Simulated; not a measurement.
Density of states of Sr₂Mg (I4/mmm, 3 atoms in the cell).

```
Sr2Mg
1.0
   -2.11821     2.11821     7.24749
    2.11821    -2.11821     7.24749
    2.11821     2.11821    -7.24749
Sr Mg
2 1
Direct
  0.35803   0.35803   0.00000
  0.64197   0.64197   0.00000
  0.00000   0.00000   0.00000
```

Level of theory: PBEsol, harder PAW files (source: dft) made with PBE (plane waves).

SCF settings: basis.ecutwfc = 45.6 Ry; kpoints.mp_grid.grid = 13 13 13; hamiltonian.xc = pbesol; hamiltonian.pseudopotentials = {kind: paw, source: dft}; scf.occupations.method = gaussian; scf.occupations.width = 0.0073 Ry. Keys of the DOS step: output.dos.nscf_kmesh.grid = 20 20 20.

The starting cell comes from a database of computed structures (which also holds hypothetical and non-ambient phases and stackings), without a prior relaxation at this level.

Total DOS (both spins), as means of the tabulated values in each energy bin; the zero is the program's Fermi level or highest filled level, and the curve is cut to this window:

```json
[
 {"E (eV)": "-7.88", "states/eV/cell": "0.00"},
 {"E (eV)": "-7.62", "states/eV/cell": "0.00"},
 {"E (eV)": "-7.38", "states/eV/cell": "0.00"},
 {"E (eV)": "-7.12", "states/eV/cell": "0.00"},
 {"E (eV)": "-6.88", "states/eV/cell": "0.00"},
 {"E (eV)": "-6.62", "states/eV/cell": "0.00"},
 {"E (eV)": "-6.38", "states/eV/cell": "0.00"},
 {"E (eV)": "-6.12", "states/eV/cell": "0.00"},
 {"E (eV)": "-5.88", "states/eV/cell": "0.00"},
 {"E (eV)": "-5.62", "states/eV/cell": "0.00"},
 {"E (eV)": "-5.38", "states/eV/cell": "0.00"},
 {"E (eV)": "-5.12", "states/eV/cell": "0.00"},
 {"E (eV)": "-4.88", "states/eV/cell": "0.00"},
 {"E (eV)": "-4.62", "states/eV/cell": "0.00"},
 {"E (eV)": "-4.38", "states/eV/cell": "0.08"},
 {"E (eV)": "-4.12", "states/eV/cell": "0.40"},
 {"E (eV)": "-3.88", "states/eV/cell": "0.68"},
 {"E (eV)": "-3.62", "states/eV/cell": "0.74"},
 {"E (eV)": "-3.38", "states/eV/cell": "0.77"},
 {"E (eV)": "-3.12", "states/eV/cell": "0.81"},
 {"E (eV)": "-2.88", "states/eV/cell": "0.91"},
 {"E (eV)": "-2.62", "states/eV/cell": "1.21"},
 {"E (eV)": "-2.38", "states/eV/cell": "1.41"},
 {"E (eV)": "-2.12", "states/eV/cell": "1.08"},
 {"E (eV)": "-1.88", "states/eV/cell": "1.10"},
 {"E (eV)": "-1.62", "states/eV/cell": "1.63"},
 {"E (eV)": "-1.38", "states/eV/cell": "1.66"},
 {"E (eV)": "-1.12", "states/eV/cell": "1.48"},
 {"E (eV)": "-0.88", "states/eV/cell": "1.61"},
 {"E (eV)": "-0.62", "states/eV/cell": "2.21"},
 {"E (eV)": "-0.38", "states/eV/cell": "3.18"},
 {"E (eV)": "-0.12", "states/eV/cell": "2.97"},
 {"E (eV)": "0.12", "states/eV/cell": "3.27"},
 {"E (eV)": "0.38", "states/eV/cell": "3.04"},
 {"E (eV)": "0.62", "states/eV/cell": "3.17"},
 {"E (eV)": "0.88", "states/eV/cell": "4.57"}
]
```

Around zero the curve holds about 3.1 states/eV/cell.

Keys are those of the program.
